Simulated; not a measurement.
Consider MgSe in the rock salt structure (space group Fm-3m, No. 225).

```xyz
2
Lattice="0.0000 2.7366 2.7366 2.7366 0.0000 2.7366 2.7366 2.7366 0.0000" Properties=species:S:1:pos:R:3 pbc="T T T"
Se     0.0000     0.0000     0.0000
Mg     2.7366     2.7366     2.7366
```

Cartesian axes are those of the cell as printed.

Method: r2SCAN, without spin-orbit coupling, earlier PAW set.

Strains are applied to the cell and any free atomic positions relax; under biaxial strain the out-of-plane vector relaxes too.

One change was made to it. Results:

The valence-band top at Γ (three highest levels, from the VBM) changes from 0.00, 0.00, 0.00 eV to 0.00, -0.04, -0.04 eV; the smallest direct gap drops by 0.09 eV, from 3.44 eV to 3.35 eV.

Q: Which change produced these results?
(A) uniaxial strain ε_zz = +0.85 %
(B) biaxial strain +1.48 %, plane normal [001], relaxed out of plane
(C) biaxial strain +4.98 %, plane normal [001], relaxed out of plane

A: A, uniaxial strain ε_zz = +0.85 %. For comparison, the valence-band top at Γ in the other runs: biaxial strain +4.98 %, plane normal [001], relaxed out of plane gives 0.00, 0.00, -0.41 eV; biaxial strain +1.48 %, plane normal [001], relaxed out of plane gives 0.00, 0.00, -0.12 eV.

Stability against distortions was not tested.
